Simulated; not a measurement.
**ZnSiP2: response to strain**

The parent structure is ZnSiP2 in the chalcopyrite structure (space group I-42d, No. 122).

```cif
data_P8Si4Zn4
_chemical_formula_sum 'Zn4 Si4 P8'
_space_group_name_H-M_alt 'I-42d'
_space_group_IT_number 122
_space_group_name_Hall 'I -4 2bw'
_cell_length_a 5.35308
_cell_length_b 5.35308
_cell_length_c 10.44517
_cell_angle_alpha 90.000
_cell_angle_beta 90.000
_cell_angle_gamma 90.000
loop_
_atom_site_label
_atom_site_type_symbol
_atom_site_symmetry_multiplicity
_atom_site_Wyckoff_symbol
_atom_site_fract_x
_atom_site_fract_y
_atom_site_fract_z
_atom_site_occupancy
Zn1 Zn 4 a 0.00000 0.00000 0.00000 1
Si1 Si 4 b 0.00000 0.00000 0.50000 1
P1 P 8 d 0.26455 0.25000 0.12500 1
```
(The calculation used a cell of 8 atoms; values per cell refer to that cell.)

Strains are applied to the cell and any free atomic positions relax.

Calculations: PBEsol (plane waves to 420 eV, PAW, no spin-orbit coupling).

```tsv
variant	width of the top valence band	hole mass	band gap
base	1.30 eV	0.16 mₑ along c, 0.37 mₑ across (at Γ)	1.16 eV
isotropic strain +0.75 %	1.25 eV	0.16 mₑ along c, 0.38 mₑ across (at Γ)	1.21 eV
isotropic strain +1.50 %	1.20 eV	0.15 mₑ along c, 0.39 mₑ across (at Γ)	1.27 eV
isotropic strain +2.25 %	1.17 eV	0.14 mₑ along c, 0.41 mₑ across (at Γ)	1.32 eV
isotropic strain +3.00 %	1.12 eV	0.13 mₑ along c, 0.42 mₑ across (at Γ)	1.36 eV
```

Masses are band curvatures over ±0.01 Å⁻¹ around the edge. No phonon test of stability was made.

The program is a code for electronic structure.
